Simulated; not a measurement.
## A computed series for PbTe: pressure series

Base system: PbTe in the rock salt structure (space group Fm-3m, No. 225; a = 6.534 Å).

Cell and atoms are relaxed at each pressure.

Level of theory: r2SCAN, no spin-orbit coupling.

Candidates:
(a) pressure 30 GPa
(b) pressure 9 GPa
(c) pressure 2.1 GPa
(d) pressure 0.9 GPa
(e) pressure −2 GPa

Base values:

- Band gap = 1.09 eV

**Question.** Order them by band gap, lowest first.

**Answer.** (a) pressure 30 GPa (zero), (b) pressure 9 GPa (0.69 eV), (c) pressure 2.1 GPa (0.99 eV), (d) pressure 0.9 GPa (1.05 eV), (e) pressure −2 GPa (1.19 eV)

Spin-orbit coupling, left out here, strongly narrows the gap of PbTe at L, so these gaps are far too wide, and with it the order under pressure can differ. Load acts through the strain it causes; cell and atoms are relaxed under it. Whether these cells are dynamically stable was not tested. No other phases were tried under pressure: real PbTe leaves the rock salt structure on strong compression, so the cells at 9 and 30 GPa are hypothetical. The final runs are not spin-polarised. Gaps under 0.05 eV, about the width of the smearing, are given as zero. The zero or small gap of PbTe under pressure 30 GPa can change with the level of theory.
